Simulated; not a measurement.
Step 3 of the relaxation of O on the Br site in orthorhombic CsPbBr3, charge −1: positions (Å) and forces (eV/Å). Calculation: PBE, PAW (plane waves to 420 eV). 1×2×1 shifted k-points, no spin polarisation. The relaxation began from host sites, with small random moves.

```
80
Lattice="17.0620 0.0000 0.0000 0.0000 11.8935 0.0000 0.0000 0.0000 16.5253" Properties=species:S:1:pos:R:3:forces:R:3 pbc="T T T"
Cs     0.4999     2.9751     8.1166   -0.0116   -0.0122   -0.1167
Cs     3.6624     8.8784     4.0099   -0.3035    0.0481    0.0469
Cs     4.7481     2.9732     4.2560   -0.0720   -0.0096   -0.0059
Cs     8.0216     8.9160     0.1349   -0.0048    0.0093   -0.0042
Pb    -0.0062    -0.4138     4.2089    0.1394   -1.8841    0.2409
Pb    -0.0070     6.3151     4.2131    0.0859    1.5147    0.1374
Pb     4.2500    -0.0025     0.0161   -0.0762   -0.0317    0.0482
Pb     4.2457     5.9486     0.0177   -0.0549    0.0289    0.0310
O      0.1697     8.9652     4.6092   -0.0089    0.2279   -0.3707
Br     1.7692     6.4010     1.6465    0.0498   -0.0009   -0.0460
Br     1.7734    11.4425     1.6331    0.0721    0.0002   -0.0654
Br     2.5456     0.4546     5.8204    0.0841   -0.0175    0.1010
Br     2.5442     5.5001     5.8187    0.0489    0.0190    0.0615
Br     4.1709     2.9758     0.5763    0.0177    0.0031   -0.0077
Br     4.3738     8.9193     7.6848    0.0136   -0.0032    0.0090
Br     6.0149     6.4030     2.4704    0.0088   -0.0022   -0.0033
Br     6.0206    11.4383     2.4656    0.0007   -0.0117    0.0115
Br     6.7854     0.4572     6.5945    0.0230    0.0020    0.0006
Br     6.7917     5.4865     6.5913    0.0133    0.0021   -0.0005
Br     8.4273     2.9691     3.5456   -0.0064    0.0098    0.0014
Cs     0.5047     2.9764    16.4350   -0.0294   -0.0073    0.1735
Cs     3.7560     8.9208    12.2590    0.0110    0.0034   -0.0017
Cs     4.7633     2.9781    12.5248    0.0159   -0.0050    0.0023
Cs     8.0223     8.9134     8.3934   -0.0001    0.0070    0.0114
Pb     0.0001     0.0041    12.3983   -0.0014   -0.0066   -0.0021
Pb    -0.0030     5.9538    12.3958    0.0013   -0.0075   -0.0001
Pb     4.2516    -0.0035     8.2394   -0.0657    0.0253   -0.0858
Pb     4.2495     5.9440     8.2417   -0.0343   -0.0057   -0.0459
Br     0.1033     8.9228    12.9800    0.0053   -0.0118    0.0110
Br     1.7395     6.3966     9.9297    0.0030    0.0051    0.0058
Br     1.7452    11.4366     9.9408   -0.0007    0.0018    0.0112
Br     2.5210     0.4617    14.0579    0.0034   -0.0043   -0.0189
Br     2.5253     5.4989    14.0544   -0.0030    0.0036   -0.0162
Br     4.1562     2.9775     8.8507    0.0084   -0.0065    0.0149
Br     4.3863     8.9198    15.9308    0.0153   -0.0044   -0.0216
Br     6.0163     6.4066    10.7299    0.0154   -0.0001    0.0253
Br     6.0173    11.4348    10.7268    0.0222   -0.0025    0.0357
Br     6.7974     0.4498    14.8567    0.0298    0.0104   -0.0209
Br     6.7965     5.4923    14.8595    0.0234   -0.0049   -0.0142
Br     8.4267     2.9722    11.8054   -0.0127    0.0178   -0.0101
Cs     9.0284     2.9708     8.1312    0.0143   -0.0032    0.0066
Cs    12.3204     8.9150     3.9976    0.0419    0.0102    0.0021
Cs    13.3333     2.9785     4.2550    0.1706   -0.0139   -0.0265
Cs    16.5694     8.9241     0.1652    0.0079    0.0049    0.0841
Pb     8.5304    -0.0014     4.1350   -0.0050   -0.0012   -0.0121
Pb     8.5335     5.9478     4.1292   -0.0159   -0.0081    0.0059
Pb    12.8080     0.0006     0.0119    0.0390   -0.0196    0.0681
Pb    12.8048     5.9519     0.0135    0.0467    0.0017    0.0329
Br     8.6348     8.9162     4.7127    0.0155   -0.0013    0.0057
Br    10.2773     6.3962     1.6674   -0.0219    0.0047   -0.0025
Br    10.2704    11.4471     1.6719   -0.0190   -0.0077   -0.0035
Br    11.0478     0.4547     5.8061   -0.0132    0.0012   -0.0088
Br    11.0486     5.4986     5.7938   -0.0043   -0.0027    0.0032
Br    12.6873     2.9697     0.5787   -0.0157    0.0198   -0.0143
Br    12.9038     8.9187     7.6817   -0.0050   -0.0113    0.0067
Br    14.5132     6.4016     2.4362   -0.0485    0.0266   -0.0353
Br    14.5065    11.4353     2.4380   -0.0867   -0.0246   -0.0721
Br    15.2862     0.4536     6.6202   -0.0843   -0.0311    0.0980
Br    15.2943     5.4892     6.6156   -0.0664    0.0421    0.0737
Br    16.9525     2.9840     3.5850   -0.0123    0.1055    0.0384
Cs     9.0399     2.9692    16.3980   -0.0029   -0.0053   -0.0137
Cs    12.2878     8.9177    12.2646   -0.0009    0.0036   -0.0076
Cs    13.3062     2.9704    12.5228   -0.0099   -0.0013    0.0073
Cs    16.6146     8.9366     8.3101    0.0175   -0.0004   -0.3020
Pb     8.5287     0.0052    12.3894   -0.0069   -0.0055    0.0073
Pb     8.5276     5.9512    12.3988   -0.0070   -0.0061   -0.0076
Pb    12.8173    -0.0053     8.2513    0.0688    0.0176   -0.0312
Pb    12.8107     5.9421     8.2515    0.0573    0.0017   -0.0214
Br     8.6391     8.9224    12.9757    0.0049   -0.0129    0.0180
Br    10.2654     6.3967     9.9310   -0.0172    0.0061    0.0128
Br    10.2652    11.4416     9.9366   -0.0234   -0.0123    0.0078
Br    11.0482     0.4600    14.0529   -0.0135    0.0019   -0.0230
Br    11.0479     5.4877    14.0524   -0.0053   -0.0006   -0.0138
Br    12.6798     2.9721     8.8559   -0.0090    0.0073    0.0095
Br    12.8924     8.9194    15.9359   -0.0061   -0.0103   -0.0226
Br    14.5474     6.4031    10.7232   -0.0060   -0.0009    0.0182
Br    14.5455    11.4350    10.7342   -0.0043    0.0015    0.0152
Br    15.3164     0.4483    14.8578    0.0079    0.0081   -0.0166
Br    15.3227     5.4982    14.8513   -0.0084   -0.0029   -0.0073
Br    16.9521     2.9704    11.8074    0.0000    0.0189   -0.0025
```

The cell's energy here lies 1.33 eV above the relaxed end, reached after 11 steps.
